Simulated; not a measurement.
# ZnS: response to strain

Take ZnS in the zinc blende structure (space group F-43m, No. 216) as the base.

```yaml
crystal:
  lattice:
    - [0.00000, 2.72172, 2.72172]
    - [2.72172, 0.00000, 2.72172]
    - [2.72172, 2.72172, 0.00000]
  atoms:
    - { symbol: Zn, position: [0.00000, 0.00000, 0.00000] }
    - { symbol: S, position: [0.25000, 0.25000, 0.25000] }
```

Cartesian axes are those of the cell as printed.

Strains are applied to the cell and any free atomic positions relax; under biaxial strain the out-of-plane vector relaxes too.

Method: PBE (plane waves to 420 eV, PAW, scalar-relativistic without spin-orbit coupling).

Candidates:
(a) biaxial strain +1.25 %, plane normal [111], relaxed out of plane
(b) biaxial strain −1.67 %, plane normal [111], relaxed out of plane
(c) biaxial strain +0.42 %, plane normal [111], relaxed out of plane
(d) biaxial strain −2.50 %, plane normal [111], relaxed out of plane

### Question
Order them by out-of-plane strain, lowest first.

### Answer
(a) biaxial strain +1.25 %, plane normal [111], relaxed out of plane (-0.72 %), (c) biaxial strain +0.42 %, plane normal [111], relaxed out of plane (-0.24 %), (b) biaxial strain −1.67 %, plane normal [111], relaxed out of plane (+1.02 %), (d) biaxial strain −2.50 %, plane normal [111], relaxed out of plane (+1.54 %)

No phonon test of stability was made.

The program is a first-principles code.
